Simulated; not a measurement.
Subject: the energy of the reaction as written. Reaction: cell B → cell A + 2 Si (diamond). The sign is products less reactants.

Cell A: a periodic stack of CoSi2 and diamond-type silicon layers along (111), composition Co5Si24, 3.23 g/cm³, strained in plane, with a, b and their angle held at those of CoSi2 (Fm-3m); spin state with PBE: no moments, k-point mesh 7×7×1.
```
CELL_PARAMETERS angstrom
      3.78976     0.00000     0.00037
     -1.89488     3.28203    -0.00037
     -1.89116     1.09186    40.08531
ATOMIC_POSITIONS crystal
  Co 0.00086 0.99914 0.00341
  Si 0.33927 0.66073 0.01856
  Si 0.02016 0.97984 0.06022
  Co 0.35972 0.64028 0.07884
  Si 0.69938 0.30062 0.09785
  Si 0.37897 0.62103 0.13687
  Co 0.71859 0.28141 0.15577
  Si 0.05821 0.94179 0.17468
  Si 0.73781 0.26219 0.21370
  Co 0.07746 0.92254 0.23271
  Si 0.41702 0.58298 0.25133
  Si 0.09791 0.90209 0.29299
  Co 0.43632 0.56368 0.30814
  Si 0.45526 0.54474 0.36521
  Si 0.12934 0.87066 0.38755
  Si 0.14892 0.85108 0.44647
  Si 0.82250 0.17750 0.46726
  Si 0.84213 0.15787 0.52619
  Si 0.51566 0.48434 0.54680
  Si 0.53528 0.46472 0.60572
  Si 0.20879 0.79121 0.62631
  Si 0.22839 0.77161 0.68523
  Si 0.90190 0.09810 0.70583
  Si 0.92153 0.07847 0.76475
  Si 0.59505 0.40495 0.78536
  Si 0.61469 0.38531 0.84429
  Si 0.28826 0.71174 0.86507
  Si 0.30784 0.69216 0.92400
  Si 0.98192 0.01808 0.94633
```

Cell B: a periodic stack of CoSi2 and diamond-type silicon layers along (111), with two interfaces in the cell, composition Co5Si26, 12.4 Å² in cross-section and 40.5 Å long, its in-plane vectors held at those of CoSi2 (Fm-3m), so that the silicon is strained; spin state with PBE: no moments, k-point mesh 7×7×1.
```yaml
crystal:
  lattice:
    - [3.78976, 0.00000, 0.00014]
    - [-1.89488, 3.28203, -0.00014]
    - [-1.89345, 1.09318, 40.51140]
  atoms:
    - { symbol: Si, position: [0.66285, 0.33715, 0.98833] }
    - { symbol: Co, position: [0.00041, 0.99959, 0.00104] }
    - { symbol: Si, position: [0.34114, 0.65886, 0.02332] }
    - { symbol: Si, position: [0.02036, 0.97964, 0.06092] }
    - { symbol: Co, position: [0.35982, 0.64018, 0.07937] }
    - { symbol: Si, position: [0.69951, 0.30049, 0.09852] }
    - { symbol: Si, position: [0.37899, 0.62101, 0.13688] }
    - { symbol: Co, position: [0.71859, 0.28141, 0.15577] }
    - { symbol: Si, position: [0.05819, 0.94181, 0.17466] }
    - { symbol: Si, position: [0.73767, 0.26233, 0.21302] }
    - { symbol: Co, position: [0.07736, 0.92264, 0.23217] }
    - { symbol: Si, position: [0.41682, 0.58318, 0.25063] }
    - { symbol: Si, position: [0.09604, 0.90396, 0.28822] }
    - { symbol: Co, position: [0.43677, 0.56323, 0.31050] }
    - { symbol: Si, position: [0.77433, 0.22567, 0.32321] }
    - { symbol: Si, position: [0.45617, 0.54383, 0.36826] }
    - { symbol: Si, position: [0.13046, 0.86954, 0.39114] }
    - { symbol: Si, position: [0.14984, 0.85016, 0.44929] }
    - { symbol: Si, position: [0.82324, 0.17676, 0.46954] }
    - { symbol: Si, position: [0.84266, 0.15734, 0.52787] }
    - { symbol: Si, position: [0.51606, 0.48394, 0.54808] }
    - { symbol: Si, position: [0.53548, 0.46452, 0.60640] }
    - { symbol: Si, position: [0.20887, 0.79113, 0.62660] }
    - { symbol: Si, position: [0.22832, 0.77168, 0.68494] }
    - { symbol: Si, position: [0.90171, 0.09829, 0.70514] }
    - { symbol: Si, position: [0.92112, 0.07888, 0.76347] }
    - { symbol: Si, position: [0.59452, 0.40548, 0.78367] }
    - { symbol: Si, position: [0.61394, 0.38606, 0.84201] }
    - { symbol: Si, position: [0.28734, 0.71266, 0.86225] }
    - { symbol: Si, position: [0.30673, 0.69327, 0.92041] }
    - { symbol: Si, position: [0.98101, 0.01899, 0.94329] }
```

Reference: Si (diamond, Fd-3m), 2 atoms in the cell, k-point mesh 10×10×10 on the run's own vectors. Conventional cell: a = b = c = 5.4700 Å, α = β = γ = 90.00°.

Computed with an electronic-structure code (plane waves, PAW), the program's default PAW set, cutoff 420 eV, 500 eV for r2SCAN. The structures are at rest with PBE, within the held lattices; other levels are single points on them. Neutral cells; Fermi-Dirac smearing of at most 0.05 eV in the solids, energies taken to zero width. The lattices are those relaxed with PBE or held as stated, so at other levels the solids can be strained, which adds to the spread. Larger cells are relaxed from a start prepared with the learned potential CHGNet, on a coarser mesh till forces fall under 0.03 eV/Å, which some starts already meet. A dispersion term (D3(BJ), or D4 for r2SCAN) was computed beside these levels and is taken off wherever the name lacks it. The PAW files were made for PBE and serve at the other functionals too. Space groups of crystals are read within 0.01 Å. No zero-point or thermal terms. Cells are local rest points, mostly with their start's symmetry. Values are for these cell sizes. Cell A has symmetry R-3m within 0.02 Å and got no random move, so less symmetric positions, which may lie lower, weren't tried. Cell B has symmetry R-3m within 0.02 Å and got no random move, so less symmetric positions, which may lie lower, weren't tried.

What value does r2SCAN give?

3.41 eV, for cell B → cell A + 2 Si (diamond).

What do the other levels give, and how wide is the spread?


```json
[
 {"Level": "PBE", "value (eV)": "3.12", "less r2SCAN": "-0.29"}
]
```

The levels shown span 0.29 eV, from PBE (3.12) to r2SCAN (3.41).

The program is a code for electronic structure.
